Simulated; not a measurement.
Start of a relaxation of GaP0.625As0.375 (wurtzite type, (0001) cell of 16 atoms) strained to GaP (held in plane at the lattice of GaP; the alloy is one fixed pattern in a 16-atom cell, repeated, and so ordered):

```
CELL_PARAMETERS angstrom
      7.76319     0.00000     0.00000
     -3.88160     6.72312     0.00000
      0.00000     0.00000     6.57437
ATOMIC_POSITIONS crystal
  Ga 0.16667 0.33333 0.00000
  Ga 0.16667 0.83333 0.00000
  Ga 0.66667 0.33333 0.00000
  Ga 0.66667 0.83333 0.00000
  P  0.16667 0.33333 0.37600
  P  0.16667 0.83333 0.37600
  As 0.66667 0.33333 0.37600
  As 0.66667 0.83333 0.37600
  Ga 0.33333 0.16667 0.50000
  Ga 0.33333 0.66667 0.50000
  Ga 0.83333 0.16667 0.50000
  Ga 0.83333 0.66667 0.50000
  As 0.33333 0.16667 0.87600
  P  0.33333 0.66667 0.87600
  P  0.83333 0.16667 0.87600
  P  0.83333 0.66667 0.87600
```

All values below come from PBE (plane waves to 420 eV, PAW). Spin–orbit coupling is left out. Its k-point mesh 5×5×5, Fermi–Dirac width 0.01 eV.

Held fixed: cell quantities a, b, angles; free forces relaxed under 0.015 eV/Å.

Problem. What does it relax into, and how much energy is released?

Solution. The energy falls by 0.234 eV, and the end has space group Cm, which the start had and the run cannot lower.

```
CELL_PARAMETERS angstrom
      7.76319     0.00000     0.00000
     -3.88160     6.72312     0.00000
      0.00000     0.00000     6.53524
ATOMIC_POSITIONS crystal
  Ga 0.16338 0.33726 0.00735
  Ga 0.16338 0.82612 0.00735
  Ga 0.67405 0.33703 0.99346
  Ga 0.66641 0.83320 0.99375
  P  0.16587 0.33504 0.37413
  P  0.16587 0.83083 0.37413
  As 0.66839 0.33420 0.37161
  As 0.66579 0.83290 0.37338
  Ga 0.32558 0.16279 0.49405
  Ga 0.32607 0.66304 0.50779
  Ga 0.84062 0.17013 0.50799
  Ga 0.84062 0.67049 0.50799
  As 0.33074 0.16537 0.87270
  P  0.33134 0.66567 0.87507
  P  0.83594 0.16737 0.87363
  P  0.83594 0.66856 0.87363
```
